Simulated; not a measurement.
A periodic model of amorphous In9Ga9Zn9O38Ti: The frame is taken from the quench, at a set temperature of 300 K (mean kinetic temperature of the stretch 336 K), run with the CHGNet potential and a short-range wall. O atoms were pushed apart under 1.9 Å during the dynamics, to hinder bonds among them. The volume is set by the preparation, not predicted. It is a model cell: composition and starting density were chosen by hand, and all elements were melted together. The stretch lasted under a few ps.

```
CELL_PARAMETERS angstrom
      9.41138     0.00000     0.00000
      0.00000     9.41138     0.00000
      0.00000     0.00000     9.41138
ATOMIC_POSITIONS crystal
  In 0.68147 0.64276 0.73627
  In 0.45148 0.59050 0.10003
  In 0.75616 0.31470 0.55737
  In 0.47853 0.91309 0.83368
  In 0.76527 0.61778 0.34975
  In 0.47121 0.30310 0.82831
  In 0.20459 0.84431 0.20406
  In 0.88690 0.93292 0.29449
  In 0.29108 0.21891 0.25606
  Ga 0.01310 0.57076 0.65078
  Ga 0.88810 0.67375 0.01554
  Ga 0.13115 0.54818 0.32275
  Ga 0.97057 0.20988 0.76950
  Ga 0.32109 0.76668 0.54918
  Ga 0.20436 0.09836 0.92985
  Ga 0.75649 0.38172 0.95579
  Ga 0.12598 0.45107 0.99899
  Ga 0.43022 0.09990 0.52556
  Zn 0.53475 0.89051 0.27708
  Zn 0.47001 0.50859 0.45727
  Zn 0.12873 0.03732 0.55824
  Zn 0.02479 0.83057 0.78751
  Zn 0.60788 0.27368 0.23609
  Zn 0.31328 0.64821 0.82861
  Zn 0.21607 0.39238 0.58537
  Zn 0.93056 0.27422 0.18519
  Zn 0.75417 0.96064 0.61211
  O  0.57286 0.18377 0.63923
  O  0.10876 0.26611 0.93035
  O  0.57213 0.67093 0.25131
  O  0.81224 0.17776 0.89768
  O  0.08434 0.91304 0.40159
  O  0.17577 0.70485 0.67022
  O  0.75252 0.41958 0.75227
  O  0.87188 0.72682 0.67773
  O  0.09970 0.03254 0.77071
  O  0.66066 0.52786 0.51662
  O  0.43737 0.39979 0.27090
  O  0.25561 0.19632 0.47984
  O  0.18924 0.62337 0.15977
  O  0.62039 0.93394 0.07119
  O  0.89854 0.71564 0.20378
  O  0.92170 0.86055 0.97093
  O  0.03003 0.37923 0.66525
  O  0.71665 0.88198 0.42603
  O  0.87938 0.08230 0.15040
  O  0.12135 0.35893 0.22440
  O  0.69398 0.90824 0.80089
  O  0.34436 0.95009 0.63845
  O  0.21706 0.06392 0.12521
  O  0.36611 0.78631 0.99198
  O  0.32855 0.47046 0.95315
  O  0.49246 0.10299 0.32772
  O  0.47391 0.71310 0.69144
  O  0.70648 0.60543 0.96029
  O  0.78504 0.31330 0.33678
  O  0.97174 0.53946 0.43623
  O  0.35792 0.83538 0.36733
  O  0.88842 0.13295 0.59777
  O  0.90170 0.44067 0.06596
  O  0.39763 0.40689 0.65927
  O  0.26868 0.57344 0.45873
  O  0.04227 0.61015 0.90227
  O  0.39254 0.10144 0.89923
  O  0.57784 0.31261 0.02668
  Ti 0.77086 0.99172 0.98322
```

All values below come from PBE, scalar-relativistic without spin-orbit coupling (plane waves to 420 eV, PAW). Sampling: the zone centre alone; Fermi-Dirac width 0.02 eV; no spin polarisation.

**Question.** What static pressure (without the ions' kinetic part) does the frame have on this sampling and cutoff?

**Answer.** 1.65 GPa

**Question.** Give the DFT forces beside those of the CHGNet potential, and the mean absolute difference of the components.

**Answer.** 
```csv
atom,Fx,Fy,Fz,Fx CHGNet,Fy CHGNet,Fz CHGNet
In1,-0.38,-0.89,-0.12,-0.49,-0.85,-0.14
In2,-0.27,-1.08,0.15,-0.25,-0.94,-0.04
In3,-0.69,-0.46,-0.59,-0.52,-0.29,-0.41
In4,-0.55,-0.34,0.42,-0.56,-0.34,0.39
In5,0.71,-0.17,-0.13,0.77,-0.23,-0.22
In6,0.41,-0.68,0.26,0.29,-0.48,0.17
In7,0.61,0.77,0.02,0.46,0.56,-0.06
In8,0.27,-0.97,1.44,0.41,-0.75,1.15
In9,1.07,0.87,0.73,0.89,0.73,0.42
Ga10,-1.36,2.21,-0.58,-1.18,1.71,-0.57
Ga11,-0.63,-1.86,-0.07,-0.46,-1.63,0.03
Ga12,-1.17,-1.75,0.35,-0.99,-1.39,0.10
Ga13,-0.39,-0.31,0.83,-0.31,-0.12,0.68
Ga14,0.38,-0.03,-0.73,0.31,0.07,-0.75
Ga15,0.08,-0.28,0.68,0.13,-0.22,0.47
Ga16,-0.98,-0.11,-1.26,-0.98,-0.14,-1.17
Ga17,-0.50,0.53,1.17,-0.48,0.35,1.02
Ga18,0.71,0.50,-0.16,0.51,0.41,-0.01
Zn19,1.01,0.15,-0.16,0.81,-0.03,-0.11
Zn20,-0.63,-0.63,-0.43,-0.62,-0.75,-0.31
Zn21,0.06,0.22,-0.43,0.06,0.17,-0.21
Zn22,0.04,-0.11,0.01,0.10,0.08,0.12
Zn23,-0.25,-0.08,0.40,-0.19,-0.02,0.29
Zn24,-0.38,-0.47,0.05,-0.30,-0.38,0.09
Zn25,0.63,-0.95,-0.41,0.49,-0.90,-0.36
Zn26,0.19,0.13,0.93,0.26,0.29,0.86
Zn27,0.17,0.56,-0.13,0.14,0.44,-0.12
O28,0.06,-0.84,-0.51,0.17,-0.95,-0.44
O29,-0.73,0.22,-1.06,-0.78,0.23,-0.91
O30,0.38,0.50,0.72,0.51,0.61,0.76
O31,0.35,0.12,-0.30,0.37,0.12,-0.31
O32,-0.72,-0.09,-0.80,-0.62,-0.18,-0.74
O33,-1.19,0.14,1.35,-1.30,-0.03,1.14
O34,-0.24,0.11,1.12,-0.19,0.16,0.95
O35,1.87,-0.53,-0.63,1.80,-0.41,-0.71
O36,-0.65,0.02,0.30,-0.65,0.10,0.26
O37,-0.08,0.26,0.54,-0.04,0.30,0.52
O38,0.00,-0.06,-0.08,0.06,0.03,-0.16
O39,-0.53,-0.14,0.66,-0.41,-0.30,0.65
O40,0.55,1.31,-0.79,0.57,0.95,-0.67
O41,-0.20,0.17,0.99,-0.54,0.12,0.86
O42,0.16,0.84,1.44,0.03,0.65,1.22
O43,0.31,1.09,-0.56,0.18,0.97,-0.55
O44,0.23,-0.73,0.25,0.30,-0.53,0.42
O45,0.09,-0.34,-0.20,-0.03,-0.30,-0.23
O46,-0.50,0.18,-1.04,-0.46,-0.11,-0.77
O47,0.10,0.57,-0.31,0.04,0.55,-0.38
O48,0.05,0.21,-0.47,0.10,0.26,-0.35
O49,0.33,0.86,-0.83,0.36,0.83,-0.69
O50,-0.78,-2.08,-0.16,-0.65,-1.69,0.15
O51,-0.22,-0.33,-0.50,-0.32,-0.49,-0.30
O52,-0.15,0.34,-0.46,-0.19,0.20,-0.45
O53,-0.21,-0.06,0.23,-0.18,0.03,0.19
O54,-0.27,-0.01,0.41,-0.36,-0.01,0.27
O55,-0.78,0.04,-0.32,-0.66,0.18,-0.14
O56,-0.79,0.16,-0.31,-0.82,0.14,-0.26
O57,0.04,0.77,1.02,0.06,0.81,1.10
O58,-0.06,0.07,-0.21,0.04,0.12,-0.18
O59,0.43,-0.60,0.17,0.41,-0.49,0.29
O60,0.85,0.00,0.29,0.79,-0.17,0.26
O61,0.06,0.94,-0.28,-0.06,1.17,-0.30
O62,0.70,-0.57,0.47,0.65,-0.32,0.38
O63,0.57,-0.42,-0.87,0.61,-0.37,-0.92
O64,0.46,0.98,-0.47,0.36,0.89,-0.50
O65,1.13,0.77,-0.53,1.18,0.60,-0.26
Ti66,1.16,1.35,-0.49,1.38,0.98,-0.49
```
(forces in eV/Å)
Mean absolute difference 0.109 eV/Å against an r.m.s. DFT component of 0.67 eV/Å.
